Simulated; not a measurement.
An input (plane-wave PAW DFT at the PBE level (420 eV), spin-orbit coupling left out, earlier PAW set):

Input:
```yaml
crystal:
  lattice:
    - [4.0606669677, 0, 0]
    - [-2.0303334839, 3.5535654782, 0]
    - [0, 0, 6.6907326028]
  atoms:
    - { symbol: Ge, position: [0.6666666667, 0.3333333333, 0.0627406624] }
    - { symbol: Ge, position: [0.3333333333, 0.6666666667, 0.9372593376] }
    - { symbol: Ge, position: [0.3333333333, 0.6666666667, 0.5627406624] }
    - { symbol: Ge, position: [0.6666666667, 0.3333333333, 0.4372593376] }
basis: { ecutwfc: 420, ecutrho_ratio: 4, xc_grid: 2, fft_grid_basis: typed }
kpoints: { mp_grid: { grid: [9, 9, 5] } }
hamiltonian:
  xc: pbe
  dispersion: none
  pseudopotentials: { paw: { folder: ./paw }, kind: paw }
scf: { occupations: { method: fermi_dirac, width: 0.05 }, convergence: { dr2_threshold: 0.0000000004 } }
relax: { f_tol: 0.005, max_steps: 50 }
output: { forces: true, stress: true }
checkpoint: { write: state.ck, write_every: 1000 }
```

Problem. Which symmetry and how many k-points will the program report, and about how many plane waves at Γ?

Solution. Space group Cmcm (ITA 63) with 8 operations, k-points 75 of 405, and 1879 plane waves at Γ.

Problem. And the final pressure?

Solution. -0.60 GPa (compression positive).

The mesh was chosen for an insulator and is coarse for the gapless case. The cells carry an imposed strain or load. Stability against distortions was not tested. The cell was made from Ge (space group P6_3/mmc, No. 194; a cell from a computed database, its experimental status unchecked) by this change: uniaxial strain ε_yy = +1.05 %. This is not the structure that Ge has at room temperature and ambient pressure.
